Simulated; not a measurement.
Consider LiNbO2 (space group P6_3/mmc, No. 194; a = 2.8921 Å, c = 10.3926 Å).

It is then changed as follows: a hydrostatic pressure of 5 GPa.

Levels (PAW): PBEsol (420 eV, no spin-orbit coupling); PBEsol+SOC (420 eV, with spin-orbit coupling).

The geometry is relaxed with PBEsol.

| Item | Value |
|---|---|
| PBEsol band gap | 1.69 eV |
| PBEsol pressure | 50.0 kbar |
| PBEsol hole mass | 2.1 mₑ along c, 0.46 mₑ across (at Γ) |

Task: How does going to PBEsol+SOC change the band gap, pressure and hole mass?

Result: The band gap shrinks by 0.05 eV (1.69 eV → 1.64 eV); the pressure is still 50.0 kbar; the hole mass remains 2.1 mₑ along c, 0.46 mₑ across (at Γ).

Single points use the geometry relaxed with PBEsol. Differences between runs with and without spin-orbit coupling are approximate. Load acts through the strain it causes; cell and atoms are relaxed under it. Masses are band curvatures over ±0.01 Å⁻¹ around the edge. No phonon test of stability was made. Competing high-pressure phases were not computed.
